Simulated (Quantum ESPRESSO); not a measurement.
Quantum ESPRESSO run on zinc-blende AlN, not the stable wurtzite phase (R3m because one atom is displaced, 2 atoms in the cell): self-consistent single point.

Computed with PBEsol, PseudoDojo standard norm-conserving (PBESOL) pseudopotentials (plane waves; Quantum ESPRESSO).

```
AlN
1.0
    0.00000     2.20095     2.20095
    2.20095     0.00000     2.20095
    2.20095     2.20095     0.00000
Al N
1 1
Direct
  0.00656   0.00656   0.00656
  0.25000   0.25000   0.25000
```

Reference input (self-consistent single point, DFT, PBEsol, plane waves, PseudoDojo standard norm-conserving (PBESOL) pseudopotentials): ecutwfc = 85 Ry; occupations = smearing; smearing = fd; degauss = 0.0036749 Ry; potentials = {Al: Al.upf, N: N.upf}; K_POINTS = automatic 10 10 10 0 0 0; conv_thr = 1e-09 Ry; mixing_beta = 0.7. This run's input differs from it in these lines:

```diff
@@ -29,3 +29,3 @@
 K_POINTS automatic
-10 10 10  0 0 0
+15 15 15  0 0 0
 CELL_PARAMETERS angstrom
```

The program printed (abridged):

```
     Self-consistent Calculation

     iteration #  1     ecut=    85.00 Ry     beta= 0.70

---- Real-time Memory Report at c_bands before calling an iterative solver
           130 MiB given to the printing process from OS
            97 MiB allocation reported by mallinfo(arena+hblkhd)
------------------

     total energy              =     -25.28410001 Ry
     estimated scf accuracy    <       0.56697612 Ry

     iteration #  2     ecut=    85.00 Ry     beta= 0.70

---- Real-time Memory Report at c_bands before calling an iterative solver
           136 MiB given to the printing process from OS
   [... lines left out ...]

---- Real-time Memory Report at c_bands before calling an iterative solver
           140 MiB given to the printing process from OS
           105 MiB allocation reported by mallinfo(arena+hblkhd)
------------------

     total energy              =     -25.52497290 Ry
     estimated scf accuracy    <          1.2E-09 Ry

     iteration # 11     ecut=    85.00 Ry     beta= 0.70

---- Real-time Memory Report at c_bands before calling an iterative solver
           140 MiB given to the printing process from OS
           105 MiB allocation reported by mallinfo(arena+hblkhd)
------------------
     End of self-consistent calculation

     the Fermi energy is     8.7882 ev

!    total energy              =     -25.52497290 Ry
     estimated scf accuracy    <          5.1E-11 Ry
     smearing contrib. (-TS)   =      -0.00000000 Ry
     internal energy E=F+TS    =     -25.52497290 Ry

     convergence has been achieved in  11 iterations

     Forces acting on atoms (cartesian axes, Ry/au):

     atom    1 type  1   force =    -0.01761558   -0.01761558   -0.01761558
     atom    2 type  2   force =     0.01761558    0.01761558    0.01761558

     Total force =     0.043149     Total SCF correction =     0.000000

          total   stress  (Ry/bohr**3)                   (kbar)     P=      -30.19
  -0.00020524   0.00014047   0.00014047          -30.19       20.66       20.66
   0.00014047  -0.00020524   0.00014047           20.66      -30.19       20.66
   0.00014047   0.00014047  -0.00020524           20.66       20.66      -30.19

   JOB DONE.
```

The run converged in 11 iterations. Against the reference run the free energy is nearly the same (within 1 meV/atom), the pressure stays at -3.02 GPa, the largest force stays at 0.784 eV/Å and the gap on the mesh goes from 3.103 to 3.169 eV.

The starting cell has typed, rounded lattice constants, without a prior relaxation at this level. Its lattice was rescaled by up to half a per cent. One atom was moved a little off its site on purpose. With a pressure of about -3 GPa the cell is away from its equilibrium volume at this level. Another mesh or the band path of this cell gives a smaller gap, so this value is not converged in the mesh.

Cost on one core of a shared machine: roughly 50 s.
